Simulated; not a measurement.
# (CdS)6/(CdSe)6 wurtzite (0001) superlattice on CdSe +2.0%

A (0001) superlattice of 6 layers of CdS and 6 of CdSe (both in the wurtzite type), in-plane lattice that of CdSe strained by +2 %; the cell holds Cd12S6Se6. Offsets are the edge of CdSe less that of CdS.

Methods: PBE (plane waves to 420 eV, PAW); HSE06 (plane waves to 420 eV, PAW). Geometries and values that name no level are of the first. Scalar-relativistic, without spin–orbit coupling; PBE gaps are too small against experiment. Its k-point mesh 6×6×1, Fermi–Dirac width 0.01 eV. HSE06 ran on meshes of its own (6×6×3); its edges and gaps are taken over the mesh and over extra points off it, mostly where PBE has its edges.

The period is 40.44 Å and the in-plane lattice vector comes out as 4.470 Å. The strain of bulk CdS held on this lattice, in plane and along the normal is +6.53 %, then -5.84 %, the strain of bulk CdSe held on this lattice, in plane and along the normal is +2.00 %, then -1.70 % and the PBE gap of the superlattice over the mesh and listed points off it is 0.59 eV. The slope of the mean potential energy in CdS is +1.1 MV/cm × e. The slope of the mean potential energy in CdSe comes out as -1.0 MV/cm × e. The valence offset, CdSe less CdS (PBE) comes out as +0.35 eV and the conduction offset, CdSe less CdS (PBE) is -0.05 eV. The valence offset, CdSe less CdS (HSE06 edges on the PBE line-up) comes out as +0.41 eV and the conduction offset, CdSe less CdS (HSE06 edges on the PBE line-up) comes out as -0.05 eV.

```
CELL_PARAMETERS angstrom
      4.47046     0.00000     0.00000
     -2.23523     3.87153     0.00000
      0.00000     0.00000    40.44445
ATOMIC_POSITIONS crystal
  Cd 0.33333 0.66667 0.99984
  S  0.33333 0.66667 0.06369
  Cd 0.66667 0.33333 0.07987
  S  0.66667 0.33333 0.14358
  Cd 0.33333 0.66667 0.15952
  S  0.33333 0.66667 0.22324
  Cd 0.66667 0.33333 0.23916
  S  0.66667 0.33333 0.30288
  Cd 0.33333 0.66667 0.31879
  S  0.33333 0.66667 0.38252
  Cd 0.66667 0.33333 0.39845
  S  0.66667 0.33333 0.46218
  Cd 0.33333 0.66667 0.47815
  Se 0.33333 0.66667 0.54498
  Cd 0.66667 0.33333 0.56496
  Se 0.66667 0.33333 0.63188
  Cd 0.33333 0.66667 0.65199
  Se 0.33333 0.66667 0.71888
  Cd 0.66667 0.33333 0.73900
  Se 0.66667 0.33333 0.80586
  Cd 0.33333 0.66667 0.82597
  Se 0.33333 0.66667 0.89281
  Cd 0.66667 0.33333 0.91289
  Se 0.66667 0.33333 0.97971
```
